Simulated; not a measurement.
A computed series for In2Pt: pressure series

The reference is In₂Pt (space group Fm-3m, No. 225; a = 6.4043 Å).

Cell and atoms are relaxed at each pressure.

Calculations: r2SCAN, spin-orbit coupling left out.

Notes on the quantities. enthalpy: H = E + PV relative to the base's energy.

| case | lattice parameter a | enthalpy |
|---|---|---|
| base | 12.102 bohr | – |
| pressure −2 GPa | 12.182 bohr | -0.28 eV/atom |
| pressure −1 GPa | 12.141 bohr | -0.14 eV/atom |
| pressure 1.8 GPa | 12.038 bohr | +0.24 eV/atom |
| pressure 4.2 GPa | 11.960 bohr | +0.56 eV/atom |
| pressure 9 GPa | 11.824 bohr | +1.19 eV/atom |
| pressure 18 GPa | 11.620 bohr | +2.30 eV/atom |
| pressure 30 GPa | 11.409 bohr | +3.71 eV/atom |
| pressure 45 GPa | 11.203 bohr | +5.38 eV/atom |
| pressure 60 GPa | 11.038 bohr | +6.97 eV/atom |

Load acts through the strain it causes; cell and atoms are relaxed under it. No phonon test of stability was made. No other phases were tried under pressure. All final runs are without spin polarisation.
